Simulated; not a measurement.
Terminations of the (111) face of fluorite-type NiSi2 against the chemical potential of Ni. Δμ(Ni) runs from -1.06 eV (Si-rich) to 0 (Ni-rich), a span set by the bulk's formation energy; reservoirs: fcc Ni, ferromagnetic, silicon. Values are surface energies in J/m², without vibrational terms. Labels give the top and bottom planes; other terminations than these are not in the comparison.

Level of theory: PBE (plane waves to 420 eV, PAW).

Terminations: Si / Si (stoichiometric); Si / Si (excess 2 Si); Ni / Ni (excess 1 Ni).

### Question
Which termination is lowest at each limit, and at what surface energy?

### Answer
Si-rich: Si / Si (stoichiometric), 1.00 J/m²; Ni-rich: Si / Si (stoichiometric), 1.00 J/m².
